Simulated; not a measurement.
Start of a relaxation of La 24R (hchhchhh) (a stacking that need not occur in nature):

```
CELL_PARAMETERS angstrom
      3.74059     0.00000     0.00000
     -1.87030     3.23945     0.00000
      0.00000     0.00000    73.30039
ATOMIC_POSITIONS crystal
  La 0.00000 0.00000 0.00000
  La 0.66667 0.33333 0.04167
  La 0.33333 0.66667 0.08333
  La 0.66667 0.33333 0.12500
  La 0.33333 0.66667 0.16667
  La 0.00000 0.00000 0.20833
  La 0.33333 0.66667 0.25000
  La 0.00000 0.00000 0.29167
  La 0.33333 0.66667 0.33333
  La 0.00000 0.00000 0.37500
  La 0.66667 0.33333 0.41667
  La 0.00000 0.00000 0.45833
  La 0.66667 0.33333 0.50000
  La 0.33333 0.66667 0.54167
  La 0.66667 0.33333 0.58333
  La 0.33333 0.66667 0.62500
  La 0.66667 0.33333 0.66667
  La 0.33333 0.66667 0.70833
  La 0.00000 0.00000 0.75000
  La 0.33333 0.66667 0.79167
  La 0.00000 0.00000 0.83333
  La 0.66667 0.33333 0.87500
  La 0.00000 0.00000 0.91667
  La 0.66667 0.33333 0.95833
```

These are PBE (plane waves to 420 eV, PAW) values and carry that method's errors. Spin–orbit coupling is left out. Its k-point mesh 27×27×2, Fermi–Dirac width 0.1 eV.

Held fixed: nothing of the cell; free forces relaxed under 0.01 eV/Å.

Task: What does it relax into, and how much energy is released?

Result: The energy falls by 0.042 eV, and the end has space group R-3m, which the start had and the run cannot lower.

```
CELL_PARAMETERS angstrom
      3.77546     0.00000     0.00000
     -1.88773     3.26965     0.00000
      0.00000     0.00000    73.00794
ATOMIC_POSITIONS crystal
  La 0.00000 0.00000 0.00061
  La 0.66667 0.33333 0.04188
  La 0.33333 0.66667 0.08312
  La 0.66667 0.33333 0.12521
  La 0.33333 0.66667 0.16645
  La 0.00000 0.00000 0.20772
  La 0.33333 0.66667 0.24983
  La 0.00000 0.00000 0.29184
  La 0.33333 0.66667 0.33394
  La 0.00000 0.00000 0.37522
  La 0.66667 0.33333 0.41645
  La 0.00000 0.00000 0.45855
  La 0.66667 0.33333 0.49978
  La 0.33333 0.66667 0.54106
  La 0.66667 0.33333 0.58316
  La 0.33333 0.66667 0.62517
  La 0.66667 0.33333 0.66728
  La 0.33333 0.66667 0.70855
  La 0.00000 0.00000 0.74979
  La 0.33333 0.66667 0.79188
  La 0.00000 0.00000 0.83312
  La 0.66667 0.33333 0.87439
  La 0.00000 0.00000 0.91649
  La 0.66667 0.33333 0.95851
```
